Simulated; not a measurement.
Base system: Cs$_{2}$AgBiBr$_{6}$ (space group Fm-3m, No. 225; a = 11.4769 Å). Axes: x, y, z lie along the cube axes.

Calculations: plane-wave PAW DFT at the PBE level (unnamed code 420 eV), no SOC, earlier PAW set.

Strains are applied to the cell and any free atomic positions relax.

One change was made to it. Results:

```tsv
quantity	base	after
energy relative to the base (free energy F)	0 meV/atom	+2.2 meV/atom
band gap	1.33 eV	1.30 eV
```

Q: What was done to the base?
A. isotropic strain +4.08 %
B. tensor shear ε_yz = −0.22 %
C. uniaxial strain ε_xx = −0.63 %
D. tensor shear ε_xy = +2.65 %

A: D, tensor shear ε_xy = +2.65 %. For comparison, the energy relative to the base in the other runs: uniaxial strain ε_xx = −0.63 % gives +0.2 meV/atom; isotropic strain +4.08 % gives +30 meV/atom; tensor shear ε_yz = −0.22 % gives 0.0 meV/atom.

With Bi present, leaving out spin-orbit coupling can change the band edges. Whether these cells are dynamically stable was not tested.
